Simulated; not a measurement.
**ZnO: response to strain**

Start from ZnO in the wurtzite structure (space group P6_3mc, No. 186; a = 3.2352 Å, c = 5.2114 Å). Axes: x lies along a and z along c of the hexagonal cell.

Strains are applied to the cell and any free atomic positions relax; under biaxial strain the out-of-plane vector relaxes too; under stress the whole cell relaxes.

Level of theory: r2SCAN, no spin-orbit coupling.

Notes on the quantities. energy relative to the base: free energy F.

| change | electron mass | volume per atom | energy relative to the base | band gap |
|---|---|---|---|---|
| base | 0.19 mₑ (at Γ) | 11.81 Å³ | 0 meV/atom | 1.24 eV |
| biaxial strain −2.17 %, plane normal [001], relaxed out of plane | 0.18 mₑ out of plane, 0.20 mₑ in plane (at Γ) | 11.55 Å³ | – | 1.21 eV |
| biaxial strain +3.58 %, plane normal [001], relaxed out of plane | 0.20 mₑ out of plane, 0.18 mₑ in plane (at Γ) | 12.17 Å³ | – | 1.26 eV |
| isotropic strain −1.02 % | 0.20 mₑ (at Γ) | 11.45 Å³ | +5.4 meV/atom | 1.28 eV |
| isotropic strain −0.28 % | 0.19 mₑ (at Γ) | 11.71 Å³ | +0.4 meV/atom | 1.25 eV |
| uniaxial strain ε_yy = +3.63 % | 0.18 mₑ (at Γ) | 12.24 Å³ | +10 meV/atom | 1.16 eV |
| uniaxial strain ε_zz = +0.31 % | 0.19 mₑ (at Γ) | 11.85 Å³ | +0.1 meV/atom | 1.23 eV |
| tensor shear ε_xz = +1.96 % | 0.19 mₑ (at Γ) | 11.80 Å³ | +2.2 meV/atom | 1.22 eV |
| uniaxial stress, 0.5 GPa compression along z | 0.19 mₑ (at Γ) | 11.80 Å³ | +0.1 meV/atom | 1.24 eV |
| tensor shear ε_xz = −2.23 % | 0.19 mₑ (at Γ) | 11.80 Å³ | +2.8 meV/atom | 1.21 eV |

Effective masses come from finite differences of ±0.01 Å⁻¹. Gaps are read on the SCF mesh and a high-symmetry path. Stability under load was not tested beyond the relaxation.
